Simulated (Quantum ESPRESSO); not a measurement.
Checking a run of Quantum ESPRESSO on MgSb2O6 (P4_2/mnm, 18 atoms in the cell). The aim is a self-consistent single point with DFT, LDA (PZ), plane waves, GBRV 1.5 ultrasoft (LDA) pseudopotentials.

Cell that was meant: a = 4.6624 Å, b = 4.6624 Å, c = 9.2637 Å, α = 90.00°, β = 90.00°, γ = 90.00°.

Part of the input:

```fortran
ATOMIC_POSITIONS {crystal}
Mg    0.0000000000    0.0000000000    0.0000000000
Mg    0.5000000000    0.5000000000    0.5000000000
Sb    0.5000000000    0.5000000000    0.8300000000
Sb    0.5000000000    0.5000000000    0.1700000000
Sb    0.0000000000    0.0000000000    0.3300000000
Sb    0.0000000000    0.0000000000    0.6700000000
O     0.7000000000    0.7000000000    0.6700000000
O     0.3000000000    0.3000000000    0.3300000000
O     0.8000000000    0.2000000000    0.1700000000
O     0.2000000000    0.8000000000    0.8300000000
O     0.3000000000    0.3000000000    0.6700000000
O     0.7000000000    0.7000000000    0.3300000000
O     0.2000000000    0.8000000000    0.1700000000
O     0.8000000000    0.2000000000    0.8300000000
O     0.3100000000    0.3100000000    0.0000000000
O     0.6900000000    0.6900000000    0.0000000000
O     0.1900000000    0.8100000000    0.5000000000
O     0.8100000000    0.1900000000    0.5000000000
K_POINTS {automatic}
6 6 3  0 0 0
CELL_PARAMETERS {angstrom}
```

Log, with long lists cut:

```
     Message from routine setup:
     using ibrav=0 with symmetry is DISCOURAGED, use correct ibrav instead
     G-vector sticks info
   [... lines left out ...]
        k(    1) = (   0.0000000   0.0000000   0.0000000), wk =   0.0185185
        k(    2) = (   0.0000000   0.0000000   0.1677665), wk =   0.0370370
        k(    3) = (   0.0000000   0.1666667   0.0000000), wk =   0.0740741
   [... 17 lines left out ...]

     Dense  grid:    64939 G-vectors     FFT dimensions: (  40,  40,  80)

     Smooth grid:    46371 G-vectors     FFT dimensions: (  36,  36,  72)

     Initial potential from superposition of free atoms

     starting charge     147.3995, renormalised to     152.0000
     Self-consistent Calculation

     iteration #  1     ecut=    40.00 Ry     beta= 0.70

     total energy              =   -1374.34904613 Ry
     estimated scf accuracy    <       4.69075846 Ry

     iteration #  2     ecut=    40.00 Ry     beta= 0.70

     total energy              =   -1375.63324107 Ry
     estimated scf accuracy    <       3.95261557 Ry

     iteration #  3     ecut=    40.00 Ry     beta= 0.70

     total energy              =   -1376.43936371 Ry
     estimated scf accuracy    <       0.03070576 Ry

   [... 5 blocks of this kind left out ...]

     iteration #  9     ecut=    40.00 Ry     beta= 0.70

     total energy              =   -1376.44733373 Ry
     estimated scf accuracy    <          2.1E-09 Ry

     iteration # 10     ecut=    40.00 Ry     beta= 0.70
     End of self-consistent calculation

     the Fermi energy is     9.6428 ev

!    total energy              =   -1376.44733373 Ry
     estimated scf accuracy    <          3.3E-10 Ry
     smearing contrib. (-TS)   =      -0.00000000 Ry
     internal energy E=F+TS    =   -1376.44733373 Ry

     convergence has been achieved in  10 iterations

     Forces acting on atoms (cartesian axes, Ry/au):

     atom    1 type  1   force =     0.00000000    0.00000000    0.00000000
     atom    2 type  1   force =     0.00000000    0.00000000   -0.00000000
     atom    3 type  2   force =     0.00000000    0.00000000    0.03354399
     atom    4 type  2   force =     0.00000000    0.00000000   -0.03354399
   [... lines left out ...]

     Total force =     0.083034     Total SCF correction =     0.000014

          total   stress  (Ry/bohr**3)                   (kbar)     P=      -13.86
  -0.00005306   0.00000000   0.00000000           -7.81        0.00        0.00
   0.00000000  -0.00005306   0.00000000            0.00       -7.81        0.00
   0.00000000   0.00000000  -0.00017661            0.00        0.00      -25.98

   JOB DONE.
```

Task: Is this run sound? If not, what is wrong?

Result: The run is not sound. The fault is that the positions are typed to only 2 decimals. Here the rounding keeps the space group and the k-points, but it shifts the Sb and O atoms along their free coordinates, which changes the energy, forces and stress. To fix it, type the positions with all their digits. The run converged in 10 iterations without an error; against the sound input the free energy rises by 3.2 meV/atom, the pressure goes from -0.94 to -1.39 GPa, the largest force goes from 0.229 to 0.862 eV/Å and the gap on the mesh goes from 1.365 to 1.319 eV.

An input that runs soundly differs in these lines (not the only fix; some lines may just follow from the change or write a value another way):
```diff
-Sb    0.5000000000    0.5000000000    0.8300000000
-Sb    0.5000000000    0.5000000000    0.1700000000
-Sb    0.0000000000    0.0000000000    0.3300000000
-Sb    0.0000000000    0.0000000000    0.6700000000
-O     0.7000000000    0.7000000000    0.6700000000
-O     0.3000000000    0.3000000000    0.3300000000
-O     0.8000000000    0.2000000000    0.1700000000
-O     0.2000000000    0.8000000000    0.8300000000
-O     0.3000000000    0.3000000000    0.6700000000
-O     0.7000000000    0.7000000000    0.3300000000
-O     0.2000000000    0.8000000000    0.1700000000
-O     0.8000000000    0.2000000000    0.8300000000
-O     0.3100000000    0.3100000000    0.0000000000
-O     0.6900000000    0.6900000000    0.0000000000
-O     0.1900000000    0.8100000000    0.5000000000
-O     0.8100000000    0.1900000000    0.5000000000
+Sb    0.5000000000    0.5000000000    0.8322900000
+Sb    0.5000000000    0.5000000000    0.1677100000
+Sb    0.0000000000    0.0000000000    0.3322900000
+Sb    0.0000000000    0.0000000000    0.6677100000
+O     0.6983500000    0.6983500000    0.6718900000
+O     0.3016500000    0.3016500000    0.3281100000
+O     0.8016500000    0.1983500000    0.1718900000
+O     0.1983500000    0.8016500000    0.8281100000
+O     0.3016500000    0.3016500000    0.6718900000
+O     0.6983500000    0.6983500000    0.3281100000
+O     0.1983500000    0.8016500000    0.1718900000
+O     0.8016500000    0.1983500000    0.8281100000
+O     0.3099200000    0.3099200000    0.0000000000
+O     0.6900800000    0.6900800000    0.0000000000
+O     0.1900800000    0.8099200000    0.5000000000
+O     0.8099200000    0.1900800000    0.5000000000
```

With that input, the run converged in 10 iterations: free energy E − TS -18727.5774 eV; top of the valence band (on the code's own zero) 8.74 eV; gap on the k-point mesh 1.37 eV; pressure -0.94 GPa; largest force (vector length) 0.229 eV/Å (DFT, LDA (PZ), plane waves, GBRV 1.5 ultrasoft (LDA) pseudopotentials).

On the sound input: the starting cell comes from a database of computed structures (which also holds hypothetical and non-ambient phases and stackings), without a prior relaxation at this level. Spin-orbit coupling is off.
